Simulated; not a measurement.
Consider BaO in the rock salt structure (space group Fm-3m, No. 225; a = 5.544 Å).

Calculations: r2SCAN/PAW, without spin-orbit coupling.

Before the change:

- Lattice parameter a: 10.476 bohr
- Electron mass: 1.2 mₑ along k, 0.39 mₑ across (at X)
- Band gap: 2.38 eV
- Gap character: direct at X

It is then changed as follows: Mg takes the place of Ba on all its sites, then cell and atoms are relaxed.

### Question
What happens to the lattice parameter a?

### Answer
The lattice parameter a decreases by 2.531 bohr to 7.945 bohr.

### Question
How does this affect the hole mass?

### Answer
The hole mass (degenerate bands, along [100]) amounts to 0.42, 2.1, 2.1 mₑ (at Γ).

### Question
How does this affect the electron mass?

### Answer
The electron mass changes from 1.2 mₑ along k, 0.39 mₑ across (at X) to 0.36 mₑ (at Γ).

### Question
What does the calculation give for the band gap after the change?

### Answer
The band gap goes up by 3.308 eV (2.38 eV → 5.68 eV).

### Question
What does the calculation give for the gap character after the change?

### Answer
The gap character becomes direct at Γ (base: direct at X).

Masses are band curvatures over ±0.01 Å⁻¹ around the edge. Along k means along the line from Γ to the band edge. Whether these cells are dynamically stable was not tested.
